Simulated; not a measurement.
## Effort and miss along a sweep of kpoints.mp_grid.grid: SnO (P1, 4 atoms in the cell)

```
CELL_PARAMETERS angstrom
      3.81370     0.00000     0.00000
      0.00000     3.81370     0.00000
      0.00000     0.00000     4.88691
ATOMIC_POSITIONS crystal
  Sn 0.99942 0.49014 0.23622
  Sn 0.49885 0.00336 0.75788
  O  0.50405 0.50601 0.00927
  O  0.99768 0.00049 0.99662
```

Method of the run: PBE0, PAW files made with PBE (plane waves).

Base settings: basis.ecutwfc = 420 eV; kpoints.mp_grid.grid = 4 4 3; kpoints.mp_grid.shift = 0.5 0.5 0.5; hamiltonian.xc = pbe0; hamiltonian.pseudopotentials = {kind: paw} (the program's default PAW files); scf.occupations.method = gaussian; scf.occupations.width = 0.02 eV.

Misses are taken against the tightest run, 6 6 5, which need not be fully converged itself. The energy is the free energy per atom.

Core times come from one kind of shared machine and are given to one figure; runs under 30 s give none.

The starting cell comes from a database of computed structures (which also holds hypothetical and non-ambient phases and stackings), without a prior relaxation at this level. Its atoms were displaced at random from the sites of space group no. 129. The program's pressure includes its estimate of the finite-basis (Pulay) stress.

```csv
kpoints.mp_grid.grid,energy less reference (meV/atom),pressure less reference (GPa),largest difference in the force on any atom (eV/Å),core time / reference (rough)
3 3 2,5.76,0.30,0.044,0.09
3 3 3,7.83,0.41,0.097,0.1
4 4 3,-0.66,0.01,0.014,0.2
6 6 5,0.00,0.00,0.000,1
```

Coarsest setting among those run that, with all tighter ones, holds the energy within 5 meV/atom of the reference: 4 4 3, off by 0.66 meV/atom; it needs about 0.2 of the reference's time.

The step from 3 3 2 to 4 4 3: it takes the miss in the energy from 5.8 to 0.66 meV/atom, for roughly 2 times the time.

Keys are those of the program.
